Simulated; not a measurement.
For TaS2 (P6₃/mmc, No. 194, 6 atoms in the cell; start mp-1072086; a hypothetical stacking of trigonal-prismatic layers, with sulfur directly above sulfur across the gap between layers, not the measured 2H phase), LDA (PAW) gives:

```
Property                    Value
-------------------  ------------
lattice parameter a       3.271 Å
lattice parameter c      12.950 Å
bulk modulus B0          30.1 GPa
cohesive energy      6.89 eV/atom
```

**Question.** What does PBEsol (PAW) give for the same quantities?

**Answer.** 
- lattice constant a: 3.296 Å (increases by 0.8 %)
- lattice parameter c: 13.694 Å (increases by 5.7 %)
- bulk modulus: 9.52 GPa (drops by 68 %)
- cohesive energy: 6.34 eV/atom (drops by 0.55 eV/atom)

Changes are worked out from the printed values.

Neither functional has a dispersion term, though dispersion holds the layers together, so c and the bulk modulus are not reliable predictions at either level.

The LDA cohesive energy is counted from a Ta atom set up with five unpaired electrons; the measured ground state of the atom has three.

Unless a cell is named, each level is at its own relaxed cell (LDA 20.00, PBEsol 21.48 Å³/atom).

Levels without +SOC leave out spin–orbit coupling, which shifts energies and cells of such heavy elements.

Caveats: the bulk modulus is −V dP/dV from two relaxed cells at ±2 % in volume (LDA, PBEsol); the relaxation could not lower the start's symmetry, so the cell can be a saddle point above a distorted one (LDA, PBEsol). The program's density-functional and Hartree–Fock values are scalar-relativistic unless marked +SOC, with PAW data made under PBE.

A start named mp-… is a Materials Project structure, which need not be a measured phase.
